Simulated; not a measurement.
Consider the following.

```
CELL_PARAMETERS angstrom
      3.83679     0.00000     0.00000
     -1.91839     3.32276     0.00000
      0.00000     0.00000    19.09986
ATOMIC_POSITIONS crystal
  Zr 0.00000 0.00000 0.50000
  Se 0.33333 0.66667 0.58194
  Se 0.66667 0.33333 0.41806
```

All values below come from PBE, rigid bands (plane waves, PAW, scalar-relativistic). Condition of this run: biaxial strain +1 %. Cell: cell and atoms relaxed with PBE, then loaded as said.

Q: What conductivity effective mass do dilute electrons have at 300 K?

A: 0.43 mₑ.

Q: And the band gap?

A: 0.62 eV at this level; semilocal functionals usually fall short of the measured gap.

Rigid bands, one relaxation time for all states, no polarons. Spin-orbit coupling is left out; where it splits the top of the valence band it changes the hole mass and lowers the gap.

Model free-standing layer, not matched to a measured one here: monolayer ZrSe2.
